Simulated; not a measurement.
## Cubic perovskite LaAlO3 (cubic high-temperature phase): band gap by level of theory

No measured gap is given here.

```tsv
level (code)	value (eV)	cell (Å³/atom)
LDA+SOC	3.40 (indirect)	11.06
PBEsol+SOC	3.38 (indirect)	11.06
rVV10	3.48	11.21
r²SCAN+rVV10	3.99	10.78
B3LYP (VWN-RPA form)	5.34	11.06
```

Computed values are for a static lattice. Spin–orbit coupling is included only where a level's name says +SOC; with heavier elements it mostly lowers gaps and can invert bands.  rVV10, r²SCAN+rVV10: the gap is read on the k mesh or supercell of the run alone and can be too large. rVV10, r²SCAN+rVV10: the relaxation could not lower the start's symmetry, so the cell can be a saddle point above a distorted one. Values are at the measured cell; rVV10 at the level's own relaxed cell; r²SCAN+rVV10 at the level's own equilibrium cell. Cutoffs and k meshes differ between the levels. The program's density-functional and Hartree–Fock values are scalar-relativistic unless marked +SOC, with PAW data made under PBE.

The program is a code for electronic structure.
